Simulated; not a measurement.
Start from SnTe in the rock salt structure (space group Fm-3m, No. 225).

```xyz
2
Lattice="0.0000 3.2046 3.2046 3.2046 0.0000 3.2046 3.2046 3.2046 0.0000" Properties=species:S:1:pos:R:3 pbc="T T T"
Sn     0.0000     0.0000     0.0000
Te     3.2046     3.2046     3.2046
```

Cartesian axes are those of the cell as printed.

All numbers come from an electronic-structure code, PBE, PAW, cutoff 420 eV, without spin-orbit coupling.

For the base:

```
Property    Result
--------  --------
Pressure  0.00 GPa
```

It is then changed as follows: tensile biaxial strain of 1.00 % in the plane normal to [001], as in epitaxy on a mismatched substrate; the out-of-plane cell vector and the atoms relax.

### Question
What happens to the pressure, out-of-plane strain and energy relative to the base?

### Answer
The pressure (mean of the normal stresses, compression positive) goes from zero to -0.73 GPa; the out-of-plane strain is -0.05 %; the energy goes up by 2.3 meV/atom.

No phonon test of stability was made.
